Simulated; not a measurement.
zinc blende ZnS, (001) cell, strained to AlP (held in plane at the lattice of AlP): strain +1.19 and +1.19 % in plane, -1.39 % along the normal after relaxing.

```xyz
4
Lattice="3.8952 0.0000 0.0000 0.0000 3.8952 0.0000 0.0000 0.0000 5.3680" Properties=species:S:1:pos:R:3 pbc="T T T"
Zn     0.0000     0.0000     0.0000
S      1.9476     0.0000     1.3420
Zn     1.9476     1.9476     2.6840
S      0.0000     1.9476     4.0260
```

Methods: PBE (plane waves to 420 eV, PAW); HSE06 (plane waves to 420 eV, PAW). Geometries and values that name no level are of the first. Spin–orbit coupling is left out; PBE gaps are too small against experiment. Its k-point mesh 8×8×6, Fermi–Dirac width 0.01 eV. HSE06 ran on meshes of its own (5×5×4); its edges and gaps are taken over the mesh and over extra points off it, mostly where PBE has its edges.

All levels ran on one geometry.

```json
[
 {"level": "PBE", "mesh": "8×8×6", "gap (eV)": "1.92", "valence edge over the mean potential (eV)": "2.16", "conduction edge (eV)": "4.07"},
 {"level": "HSE06", "mesh": "5×5×4", "gap (eV)": "[?]", "valence edge over the mean potential (eV)": "[?]", "conduction edge (eV)": "[?]"}
]
```

Fill in the missing entries.


- HSE06, gap (eV): 3.12
- HSE06, valence edge over the mean potential (eV): 1.43
- HSE06, conduction edge (eV): 4.55
